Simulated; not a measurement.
**Pressure series in KNbO3**

The parent structure is KNbO$_{3}$ (space group P4mm, No. 99; a = 3.969 Å, c = 4.067 Å).

Cell and atoms are relaxed at each pressure.

Levels (PAW): PBEsol (420 eV, without spin-orbit coupling); r2SCAN (500 eV, scalar-relativistic without spin-orbit coupling); HSE06 (420 eV, spin-orbit coupling left out).

Band gaps by level, all at the geometries relaxed with PBEsol:

```json
[
 {"case": "base", "PBEsol": "1.57 eV", "r2SCAN": "2.01 eV", "HSE06": "2.91 eV"},
 {"case": "pressure −2 GPa", "PBEsol": "1.56 eV", "r2SCAN": "(withheld)", "HSE06": "(withheld)"},
 {"case": "pressure 0.3 GPa", "PBEsol": "1.57 eV", "r2SCAN": "2.01 eV", "HSE06": "2.91 eV"},
 {"case": "pressure 0.7 GPa", "PBEsol": "1.57 eV", "r2SCAN": "2.02 eV", "HSE06": "2.91 eV"},
 {"case": "pressure 1.5 GPa", "PBEsol": "1.58 eV", "r2SCAN": "2.02 eV", "HSE06": "2.92 eV"},
 {"case": "pressure 3 GPa", "PBEsol": "1.58 eV", "r2SCAN": "2.03 eV", "HSE06": "(withheld)"},
 {"case": "pressure 5 GPa", "PBEsol": "1.60 eV", "r2SCAN": "2.05 eV", "HSE06": "2.95 eV"},
 {"case": "pressure 7.5 GPa", "PBEsol": "1.62 eV", "r2SCAN": "2.07 eV", "HSE06": "(withheld)"}
]
```

Question: What belongs in the blanks?

Answer: 
- pressure −2 GPa, r2SCAN: 2.00 eV
- pressure −2 GPa, HSE06: 2.89 eV
- pressure 3 GPa, HSE06: 2.93 eV
- pressure 7.5 GPa, HSE06: 2.97 eV

Single points use the geometry relaxed with PBEsol. HSE06 was sampled on its mesh, a few special points and the semilocal edge points, so its gap is an upper bound. Load acts through the strain it causes; cell and atoms are relaxed under it. Stability against distortions was not tested. Competing high-pressure phases were not computed. This is not the structure that KNbO3 has at room temperature and ambient pressure.
